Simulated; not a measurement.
Adsorption energy and surface dipole of Cl on the 1x1 (100) surface of rock-salt TiC (cut with top plane C + Ti), one in a 2x1 cell, started at the site 'bridge C-Ti (span 2.2 Å)', worked from the runs' numbers; total energies count from the potentials' own zero.

Host crystal: rock-salt TiC, a metal or without a clear band gap (PBE).

These are PBE (plane waves to 420 eV, PAW) values and carry that method's errors.

Slab: 17 atoms, 6.6 Å thick at the start under the adsorbate (thin: gaps and levels are the slab's own); k 5x10x1, smearing 0.1 eV, dipole-corrected; 8 atoms held, the rest relaxed; no symmetry held; no spin, no spin-orbit, no U, no dispersion correction. At the end it is bonded to Ti. In PBE it is, or lies within 0.03 eV of, the lowest of the starts that converged.

```tsv
quantity	value
slab with the adsorbate	-23094.355 eV
clean slab, same cell and mesh	-22014.297 eV
reference, ½ Cl2(g)	-1079.444 eV
area of the cell	18.78 Å²
change of the step from the bottom to the top vacuum level	2.242 eV
```

**Question.** What is the adsorption energy against this reference?

**Answer.** E(slab + adsorbate) − E(slab) − E(reference) = -0.61 eV, so in this state the adsorbate is more stable than in the reference, at a coverage of 5.33 a nm².

**Question.** What dipole does adsorption add to the slab along the outward normal (Helmholtz relation, ε₀ = 0.005526 e/(V·Å))?

**Answer.** p = −ε₀·A·ΔV = -0.233 e·Å = -1.12 D; its negative end points to the vacuum, which raises the vacuum level.
